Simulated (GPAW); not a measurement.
## σxx against uniaxial strain in fcc Pt (space group 225): C11 (GPAW, PBE)

```yaml
crystal:
  lattice:
    - [0.00000, 1.98446, 1.98446]
    - [1.95469, 0.00000, 1.98446]
    - [1.95469, 1.98446, 0.00000]
  atoms:
    - { symbol: Pt, position: [0.00000, 0.00000, 0.00000] }
```

Method: PBE, GPAW PAW datasets PBE (gpaw-data 1.0.1) (plane waves; GPAW). Settings: mode = pw; ecut = 585 eV; xc = PBE; kpts = 38 38 38; mesh shift (steps) = 0 0 0; occupations.name = fermi-dirac; occupations.width = 0.05 eV; nbands = -7; convergence.density = 1e-06 e/electron; convergence.energy = 1e-06 eV/electron; symmetry.symmorphic = false; symmetry.tolerance = 0.0005; maxiter = 100. The cell above is the first row's. The rows stretch one cube axis (x) by the strain ε and hold the other two. Stress is positive in tension. In all rows the k mesh is held.

```csv
ε (%),σxx (GPa)
-1.5,?
-1.0,-3.07
-0.5,-1.49
0.0,0.03
0.5,1.51
1.0,2.95
1.5,4.34
```

Taking a parabola for σxx over the 6 complete rows: Least squares gives σxx = 0.031 + 3.0082·ε - 0.0907·ε². Residuals (row less fit): -0.002, 0.006, -0.001, -0.002, 0.002, 0.001; standard error 0.004 (degrees of freedom: 3). The slope at ε = 0, 3.0082 GPa per cent, gives C11 ≈ 100 × 3.0082 = 301 GPa, for the static lattice.

### Question
Predict the withheld σxx at ε = -1.5 from the fit, and compare with the calculation.

### Answer
σxx = 0.031 + 3.0082 × (-1.5) - 0.0907 × (-1.5)² = -4.685 GPa. The calculation gives -4.69 GPa, which the fit meets to the printed digits. The row lies outside the fitted rows, so this is an extrapolation. From the scatter of the fitted rows alone, a prediction at this place has a standard error of 0.008 GPa, so the miss is 0.6 times that.

Carrying the step between the two nearest rows on in a straight line would have given -4.65, off by 0.04; series whose last step already gives the withheld value aren't shown. The reference cell has the volume at which an earlier scan in this program and functional put its minimum by a fit. The unstrained cell stands at a pressure of -0.03 GPa, and the constants belong to that pressure. Spin polarisation is off. Spin-orbit coupling is off. Without a gap such slopes are sensitive to mesh and smearing. 1 of the planned runs didn't end soundly and are left out. Cutoffs and mesh are single choices, not tested for convergence of this quantity. Series with a scatter that would blur these digits, or in which a gap closes, are not shown. Strain series were run only where this level's volume lies within 10 % of a first guess from the measured size.
